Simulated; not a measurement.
Input and output of a self-consistent single point for Ga₂O₃ (P1, 10 atoms in the cell) (unnamed code).

Method: HSE06, PAW files made with PBE (plane waves; the unnamed code).

```
Ga2O3
1.0
    2.49870     1.44263     4.48355
   -2.49870     1.44263     4.48355
    0.00000    -2.88525     4.48355
Ga O
4 6
Direct
  0.84483   0.86441   0.84811
  0.14862   0.14716   0.12982
  0.64264   0.64126   0.64501
  0.34788   0.35477   0.35299
  0.76206   0.44229   0.05019
  0.25494   0.56175   0.94770
  0.05504   0.74145   0.46889
  0.96110   0.24970   0.53736
  0.44101   0.06655   0.74899
  0.54188   0.93066   0.27094
```

Reference input (self-consistent single point, DFT, HSE06, plane waves, PAW files made with PBE): basis.ecutwfc = 420 eV; kpoints.mp_grid.grid = 3 3 3; hamiltonian.xc = hse06; hamiltonian.pseudopotentials = {kind: paw} (the program's default PAW files); scf.occupations.method = fermi_dirac; scf.occupations.width = 0.05 eV. This run's input differs from it in these lines:

Unnamed-code input:
```diff
@@ -19,3 +19,3 @@
 kpoints:
-  mp_grid: { grid: [3, 3, 3] }
+  mp_grid: { grid: [4, 4, 4] }
 hamiltonian:
```

The program printed (abridged):

```
   [... inner SCF lines left out ...]
SCF 1 stopped early in 5 iterations: F = -18539.454217 eV  dr2 = 1.12e-4
Functional: x = pbe(κ = 0.804, μ = 0.2195149727645171) + 0.25 (exact − pbe) at short range (hse, ω = 0.20786987370883472 Å⁻¹), c = pbe(β = 0.06672455060314922); HSE06 as pw.x's `hse` composes it (authors' and Libxc's form: `xc: wpbeh`)
Exchange kernel: α = 0.2500, screened, ω = 0.2079 Å⁻¹, Wigner–Seitz truncation, v(0) = 1044.7563 eV·Å³, q-mesh 4×4×4, nearest image of the exchange supercell L = 19.99 Å, pair-density grid 24×24×24, without the augmentation charges, whose exchange [...]
   [... lines left out ...]
hybrid outer 2: dexx = +3.936e-6 eV, tail = 1.23e-7 eV, Δε = 2.86e-3 eV (about 7.78e-5 eV left of the loop's levels), ΔF = 3.67e-3 eV/Å (tail 9.03e-4)
Exchange kernel: α = 0.2500, screened, ω = 0.2079 Å⁻¹, Wigner–Seitz truncation, v(0) = 1044.7563 eV·Å³, q-mesh 4×4×4, nearest image of the exchange supercell L = 19.99 Å, pair-density grid 24×24×24, without the augmentation charges, whose exchange [...]
SCF 4 converged in 2 iterations: F = -18540.816091 eV  dr2 = 7.67e-10
hybrid outer 3: dexx = +4.099e-9 eV, tail = 1.80e-9 eV, Δε = 1.02e-4 eV (about 1.31e-5 eV left of the loop's levels), ΔF = 7.81e-5 eV/Å (tail 5.79e-5)
solve of the band table under the exchange operator …
hybrid SCF converged: 3 outer / 15 inner (+5 warm-up), last move |dexx| = 4.10e-9 eV, tail = 1.80e-9 eV
Stability not checked (fock_operator)
Free energy (F): -18540.816091 eV
Frozen-core exchange: fock
Internal energy: -18540.816091 eV  (E = F + TS)
E sigma→0 (E₀):  -18540.816091 eV
Fermi energy:    10.194758 eV
--- Forces (eV/Å), atoms counted from 1 ---
   [... lines left out ...]
  atom  10  O      0.02248571     1.79422513    -0.12335132
--- Stress (GPa, compression-positive) ---
       -0.295563       1.176535       0.404432
        1.176535      -0.356967      -0.886248
        0.404432      -0.886249       0.291751
  P = ⅓ Tr σ = -0.1203 GPa (-1.203 kbar)
  The stress holds the Pulay correction. Without it, at fixed plane waves, as pw.x and ABINIT print it: P = -0.5392 GPa
```

The run converged, with 20 iterations in all over 4 SCF loops. Against the reference run the free energy is nearly the same (within 1 meV/atom), the pressure hardly changes (-0.15 to -0.12 GPa), the largest force stays at 1.799 eV/Å and the gap on the mesh goes from 4.561 to 4.531 eV.

The starting cell comes from a database of computed structures (which also holds hypothetical and non-ambient phases and stackings), without a prior relaxation at this level. Its atoms were displaced at random from the sites of space group no. 167. Forces in this geometry exceed 1 eV/Å. The unnamed code's pressure includes its estimate of the finite-basis (Pulay) stress.

Cost on one core of a shared machine: roughly 3 min.
